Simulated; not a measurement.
Start of a relaxation of BP/ZnO (001) superlattice on BP, mixed-anion interfaces in a 2x1 pattern (ZnO held in this type, which need not be the stable form):

```
CELL_PARAMETERS angstrom
      6.43238     0.00000     0.00000
      0.00000     3.21619     0.00000
      0.00000     0.00000    27.69882
ATOMIC_POSITIONS crystal
  O  0.25000 0.00000 0.00000
  P  0.75000 0.00000 0.00000
  B  0.25000 0.50000 0.04105
  B  0.75000 0.50000 0.04105
  P  0.00000 0.50000 0.08211
  P  0.50000 0.50000 0.08211
  B  0.00000 0.00000 0.12316
  B  0.50000 0.00000 0.12316
  P  0.25000 0.00000 0.16421
  P  0.75000 0.00000 0.16421
  B  0.25000 0.50000 0.20527
  B  0.75000 0.50000 0.20527
  P  0.00000 0.50000 0.24632
  P  0.50000 0.50000 0.24632
  B  0.00000 0.00000 0.28737
  B  0.50000 0.00000 0.28737
  P  0.25000 0.00000 0.32842
  P  0.75000 0.00000 0.32842
  B  0.25000 0.50000 0.36948
  B  0.75000 0.50000 0.36948
  P  0.00000 0.50000 0.41053
  P  0.50000 0.50000 0.41053
  B  0.00000 0.00000 0.45158
  B  0.50000 0.00000 0.45158
  O  0.25000 0.00000 0.49264
  P  0.75000 0.00000 0.49264
  Zn 0.25000 0.50000 0.53492
  Zn 0.75000 0.50000 0.53492
  O  0.00000 0.50000 0.57720
  O  0.50000 0.50000 0.57720
  Zn 0.00000 0.00000 0.61948
  Zn 0.50000 0.00000 0.61948
  O  0.25000 0.00000 0.66176
  O  0.75000 0.00000 0.66176
  Zn 0.25000 0.50000 0.70404
  Zn 0.75000 0.50000 0.70404
  O  0.00000 0.50000 0.74632
  O  0.50000 0.50000 0.74632
  Zn 0.00000 0.00000 0.78860
  Zn 0.50000 0.00000 0.78860
  O  0.25000 0.00000 0.83088
  O  0.75000 0.00000 0.83088
  Zn 0.25000 0.50000 0.87316
  Zn 0.75000 0.50000 0.87316
  O  0.00000 0.50000 0.91544
  O  0.50000 0.50000 0.91544
  Zn 0.00000 0.00000 0.95772
  Zn 0.50000 0.00000 0.95772
```

These are PBE (plane waves to 420 eV, PAW) values and carry that method's errors. Scalar-relativistic, without spin–orbit coupling. Its k-point mesh 4×7×1, Fermi–Dirac width 0.01 eV.

Held fixed: cell quantities a, b, angles; free forces relaxed under 0.025 eV/Å.

Question: What does it relax into, and how much energy is released?

Answer: The energy falls by 3.550 eV, and the end has space group Pmm2, which the start had and the run cannot lower.

```
CELL_PARAMETERS angstrom
      6.43238     0.00000     0.00000
      0.00000     3.21619     0.00000
      0.00000     0.00000    28.17906
ATOMIC_POSITIONS crystal
  O  0.25000 0.00000 0.01498
  P  0.75000 0.00000 0.00854
  B  0.25000 0.50000 0.04444
  B  0.75000 0.50000 0.04696
  P  0.00111 0.50000 0.08526
  P  0.49889 0.50000 0.08526
  B  0.00416 0.00000 0.12566
  B  0.49584 0.00000 0.12566
  P  0.25000 0.00000 0.16674
  P  0.75000 0.00000 0.16513
  B  0.25000 0.50000 0.20706
  B  0.75000 0.50000 0.20555
  P  0.99731 0.50000 0.24660
  P  0.50269 0.50000 0.24660
  B  0.99715 0.00000 0.28697
  B  0.50285 0.00000 0.28697
  P  0.25000 0.00000 0.32570
  P  0.75000 0.00000 0.32889
  B  0.25000 0.50000 0.36518
  B  0.75000 0.50000 0.37013
  P  0.01153 0.50000 0.40802
  P  0.48847 0.50000 0.40802
  B  0.02988 0.00000 0.44845
  B  0.47012 0.00000 0.44845
  O  0.25000 0.00000 0.47839
  P  0.75000 0.00000 0.48408
  Zn 0.25000 0.50000 0.53210
  Zn 0.75000 0.50000 0.54173
  O  0.01630 0.50000 0.57715
  O  0.48370 0.50000 0.57715
  Zn 0.00798 0.00000 0.62065
  Zn 0.49202 0.00000 0.62065
  O  0.25000 0.00000 0.66358
  O  0.75000 0.00000 0.65932
  Zn 0.25000 0.50000 0.70606
  Zn 0.75000 0.50000 0.70249
  O  0.99452 0.50000 0.74570
  O  0.50548 0.50000 0.74570
  Zn 0.99289 0.00000 0.78785
  Zn 0.50711 0.00000 0.78785
  O  0.25000 0.00000 0.82708
  O  0.75000 0.00000 0.83237
  Zn 0.25000 0.50000 0.86805
  Zn 0.75000 0.50000 0.87487
  O  0.01505 0.50000 0.91366
  O  0.48495 0.50000 0.91366
  Zn 0.01346 0.00000 0.95597
  Zn 0.48654 0.00000 0.95597
```
